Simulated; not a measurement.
Output of an unnamed-code run (abridged):

```
WARN basis.ecutwfc = 420 eV, the default
WARN dft: RAYON_NUM_THREADS=1 ignored (pool sized by the plan → 1); use --threads N
Pseudopotentials: kind: paw
Pseudopotential: Ga, paw, valence charge 13
Pseudopotential: Hg, paw, valence charge 20
Pseudopotential: Te, paw, valence charge 16
Crystal: 7 atoms, lattice volume = 229.300 Å³
Basis set: ecut = 420 eV, 4531 PW (Γ), exchange–correlation on 100×100×100 points (8 copies of the dense FFT grid, shifted against one another)
Bands: 66, of which v1, the nominal top of the filled ones, is band 55 counted from 1 (54 counted from 0)
Symmetry: 4 space group operations
Space group: I-4 (ITA 82), of the structure as read, at distance tolerance 6.1e-5 Å
k-points: 6 of 27 (time reversal used)
PAW frozen core: Ga, regenerated for the run's functional, and the local potential with it
PAW frozen core: Hg, regenerated for the run's functional, and the local potential with it
PAW frozen core: Te, regenerated for the run's functional, and the local potential with it
Initial density: superposition of atomic densities (chi_scale 0.1, normalization cell, long waves kept (reshape's long-wave potential 0.01 eV rms))
Initial wavefunctions: pseudopotential atomic-orbital guess
Eigensolver: davidson
Functional: x = pbesol(κ = 0.804, μ = 0.12345679012345678), c = pbesol(β = 0.046)
SCF iter   1: F=—  HF=-48765.190332 eV  |F-HF|=—  |Δ(HF+E_count)|=         —  Δρ=2.92e-2  dr2=2.48e0  ethr=3.10e-3  ⟨swp⟩=7.2  Hψ=1550  notcnv=0  defer=6
all-band conjugate gradients solve this SCF's bands
preconditioner: auto → Resta (q_TF=auto, 2.414 Å⁻¹)
SCF iter   2: F=—  HF=-48764.660114 eV  |F-HF|=—  |Δ(HF+E_count)|=   5.30e-1  Δρ=1.43e-2  dr2=3.99e-1  ethr=2.25e-3  ⟨swp⟩=3.0  Hψ=604  notcnv=0  defer=29
SCF iter   3: F=—  HF=-48764.552457 eV  |F-HF|=—  |Δ(HF+E_count)|=   1.08e-1  Δρ=4.30e-3  dr2=3.49e-2  ethr=3.63e-4  ⟨swp⟩=4.0  Hψ=830  notcnv=0  defer=27
SCF iter   4: F=—  HF=-48764.545939 eV  |F-HF|=—  |Δ(HF+E_count)|=   6.52e-3  Δρ=1.35e-3  dr2=4.32e-3  ethr=3.18e-5  ⟨swp⟩=3.0  Hψ=629  notcnv=0  defer=27
SCF iter   5: F=—  HF=-48764.545261 eV  |F-HF|=—  |Δ(HF+E_count)|=   6.78e-4  Δρ=4.73e-4  dr2=8.66e-4  ethr=3.93e-6  ⟨swp⟩=2.0  Hψ=594  notcnv=0  defer=27
SCF iter   6: F=—  HF=-48764.545649 eV  |F-HF|=—  |Δ(HF+E_count)|=   3.88e-4  Δρ=1.85e-4  dr2=1.15e-4  ethr=7.87e-7  ⟨swp⟩=2.0  Hψ=594  notcnv=0  defer=27
SCF iter   7: F=—  HF=-48764.545755 eV  |F-HF|=—  |Δ(HF+E_count)|=   1.06e-4  Δρ=5.48e-5  dr2=8.07e-6  ethr=1.04e-7  ⟨swp⟩=2.0  Hψ=495  notcnv=0  defer=27
SCF iter   8: F=—  HF=-48764.545749 eV  |F-HF|=—  |Δ(HF+E_count)|=   6.56e-6  Δρ=1.34e-5  dr2=5.21e-7  ethr=7.34e-9  ⟨swp⟩=2.0  Hψ=562  notcnv=0  defer=27
SCF iter   9: F=—  HF=-48764.545749 eV  |F-HF|=—  |Δ(HF+E_count)|=   6.87e-7  Δρ=7.64e-6  dr2=1.13e-7  ethr=9.09e-11  ⟨swp⟩=15.0  Hψ=2229  notcnv=0
SCF iter  10: F=-48764.545749 eV  HF=-48764.545749 eV  |F-HF|=4.48e-9  |Δ(HF+E_count)|=   6.46e-8  Δρ=2.39e-6  dr2=1.46e-8  ethr=9.09e-11  ⟨swp⟩=5.0  Hψ=1302  notcnv=0
SCF 1 converged in 10 iterations: F = -48764.545749 eV  dr2 = 1.46e-8
SCF converged after 10 iterations
Free energy (F): -48764.545749 eV
Harris-Foulkes:  -48764.545749 eV  (|F-HF|=4.48e-9)
Internal energy: -48764.545749 eV  (E = F + TS)
E sigma→0 (E₀):  -48764.545749 eV
Fermi energy:    7.311582 eV
--- Per-component energies (eV) ---
  E_band       = -1801.607820
  E_kinetic    = 1486.156877
  E_local      = -14000.623765  (includes V_loc(G=0)·N_el)
  E_nonlocal   = 175.149252
  E_hartree    = 7080.047191
  E_xc         = -817.762216
  E_vxc        = -764.897800  (∫ρ·V_xc dr)
  E_paw        = -32092.082949  (= ΣΔE_a)
  E_vpaw       = -2857.488357  (= ΣTr[D̂ρ^β])
  E_aug_tail   = 0.000375  (compensation charges beyond the density's cutoff)
  E_ewald      = -10598.984427
  E_core_change = 3.553913  (= ΣΔE_core)
  E_smearing   = -0.000000  (= −TS)
  E_closure    = -0.000000  (closes the sum)
  Σ components = -48764.545749   (vs F -48764.545749, Δ=0.00e0)
--- Forces (eV/Å), atoms counted from 1 ---
  atom   1  Ga     0.00000000    -0.00000000     0.00000000
  atom   2  Ga     0.00000000    -0.00000000     0.00000000
  atom   3  Hg    -0.00000000    -0.00000000     0.00000000
  atom   4  Te    -0.00366142     0.07763504    -0.02758961
  atom   5  Te     0.07763504     0.00366142     0.02758961
  atom   6  Te     0.00366142    -0.07763504    -0.02758961
  atom   7  Te    -0.07763504    -0.00366142     0.02758961
  max |Σ_I F_I| component: 1.39e-17 eV/Å
--- Stress (GPa, compression-positive) ---
       -0.923725       0.000000      -0.000000
       -0.000000      -0.923725       0.000000
       -0.000000       0.000000      -1.028245
  P = ⅓ Tr σ = -0.9586 GPa (-9.586 kbar)
  The stress holds the Pulay correction. Without it, at fixed plane waves, as pw.x and ABINIT print it: P = -0.9888 GPa
--- Band table (eV; the first three rows and the last of 6) ---
  k-point 0: bands = ["-107.6942", "-56.0023", "-55.9915", "-55.9915", "-29.3239", "-29.3234", "-29.3229", "-29.3229", "-29.3228", "-29.3222", "-29.3216", "-29.3216", "-29.2540", "-29.2534", "-29.2533", "-29.2533", "-29.2317", "-29.2307", [...]
  k-point 1: bands = ["-107.6942", "-56.0023", "-55.9915", "-55.9915", "-29.3234", "-29.3232", "-29.3231", "-29.3228", "-29.3226", "-29.3223", "-29.3220", "-29.3218", "-29.2539", "-29.2535", "-29.2533", "-29.2533", "-29.2317", "-29.2310", [...]
  k-point 2: bands = ["-107.6942", "-56.0023", "-55.9915", "-55.9915", "-29.3236", "-29.3234", "-29.3232", "-29.3228", "-29.3225", "-29.3221", "-29.3219", "-29.3217", "-29.2539", "-29.2534", "-29.2534", "-29.2532", "-29.2317", "-29.2309", [...]
  k-point 5: bands = ["-107.6942", "-56.0023", "-55.9915", "-55.9915", "-29.3238", "-29.3235", "-29.3231", "-29.3227", "-29.3225", "-29.3221", "-29.3219", "-29.3217", "-29.2539", "-29.2534", "-29.2534", "-29.2532", "-29.2318", "-29.2309", [...]
```

The structure:

```
CELL_PARAMETERS angstrom
     -3.10161     3.10161     5.95895
      3.10161    -3.10161     5.95895
      3.10161     3.10161    -5.95895
ATOMIC_POSITIONS crystal
  Ga 0.50000 0.50000 0.00000
  Ga 0.25000 0.75000 0.50000
  Hg 0.00000 0.00000 0.00000
  Te 0.60794 0.13692 0.02048
  Te 0.86308 0.88356 0.47102
  Te 0.11644 0.58746 0.97952
  Te 0.41254 0.39206 0.52898
```

Problem. Write an input that gives this output.

Solution. Other spellings and defaults could give the same log, and not every line can be read from it. The input that was run (DFT, PBEsol, plane waves, PAW files made with PBE):

Unnamed-code input:
```yaml
crystal:
  lattice:
    - [-3.10161000, 3.10161000, 5.95895500]
    - [3.10161000, -3.10161000, 5.95895500]
    - [3.10161000, 3.10161000, -5.95895500]
  atoms:
    - { symbol: Ga, position: [0.50000000, 0.50000000, 0.00000000] }
    - { symbol: Ga, position: [0.25000000, 0.75000000, 0.50000000] }
    - { symbol: Hg, position: [0.00000000, 0.00000000, 0.00000000] }
    - { symbol: Te, position: [0.60794000, 0.13692000, 0.02048000] }
    - { symbol: Te, position: [0.86308000, 0.88356000, 0.47102000] }
    - { symbol: Te, position: [0.11644000, 0.58746000, 0.97952000] }
    - { symbol: Te, position: [0.41254000, 0.39206000, 0.52898000] }
kpoints:
  mp_grid:
    grid: [3, 3, 3]
hamiltonian:
  xc: pbesol
  pseudopotentials:
    paw: { folder: ./paw }
    kind: paw
scf:
  occupations:
    method: fermi_dirac
    width: 0.01
output:
  forces: true
  eigenvalues: true
  stress: true
```

The starting cell comes from a database of computed structures (which also holds hypothetical and non-ambient phases and stackings), without a prior relaxation at this level. Spin-orbit coupling is off. The unnamed code's pressure includes its estimate of the finite-basis (Pulay) stress.

The unnamed code is a program for electronic structure.
